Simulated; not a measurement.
A computed series for SiC: point defects

The reference is a 16-atom supercell of 4H-SiC (space group P6_3mc, No. 186; 8-atom unit cell with a = 3.0941 Å, c = 10.1293 Å) at its relaxed geometry.

One neutral defect a cell, atoms relaxed at fixed cell.

Computed with plane-wave PAW DFT at the PBE level (unnamed code 420 eV), spin-orbit coupling left out.

```csv
case,largest displacement of a host atom from its site in the perfect cell,pressure
perfect supercell,–,0.0 GPa
"C interstitial (started 1.98 Å from the nearest host atom), symmetric start",0.54 Å,13.8 GPa
C on a Si site (antisite),0.21 Å,-11.2 GPa
Re on a Si site,0.15 Å,7.4 GPa
"H interstitial (started 1.98 Å from the nearest host atom), symmetric start",0.05 Å,2.4 GPa
"Pb on a C site, symmetric start",0.61 Å,30.3 GPa
```

In so small a cell the defect repeats every few ångströms: this is an ordered compound, not a dilute defect. The mesh was chosen for an insulator and is coarse for the gapless case. Defects with a symmetric start kept the site's symmetry and may sit on a saddle; the others started slightly shaken. Starting moments died away, wholly or in part, for C interstitial (started 1.98 Å from the nearest host atom), C on a Si site (antisite), Re on a Si site and Pb on a C site; another magnetic solution may exist.
